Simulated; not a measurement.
Functionals compared on a constructed model of the (111) surface of silicon, (√3x√3)R30° B adatom at H3 (bottom of the slab: 3 F on 3 bottom sites), in the program (plane waves, PAW). The structure was relaxed with PBE; the other rows are single points on it. Cutoff 420 eV (500 eV for r2SCAN).

Set-up: 28 atoms, 12.8 Å thick at the start with caps and adatoms (thin: gaps and levels are the slab's own); mesh 5x5x1; 0.025 eV smearing; dipole correction on; 6 atoms held, the rest relaxed; start symmetry kept, larger cells not searched; no spin (no spin-polarised run to compare, though such a face may carry moments), no spin-orbit, no U. The slab shows no gap over 0.04 eV on its mesh. In PBE it lies 0.46 eV a 1x1 cell over the lowest computed structure of the same composition ((√3x√3)R30° B adatom at T4). These notes are the PBE run's.

```
functional  work function of the top face (eV)  rough cost of the single point
----------  ----------------------------------  ------------------------------
PBE                                       5.08                               –
r2SCAN                              (withheld)   very roughly 2.1 core-minutes
```

Some entries are withheld; supply them.


- r2SCAN, work function of the top face (eV): 5.13

The program is a quantum-chemistry and plane-wave code.
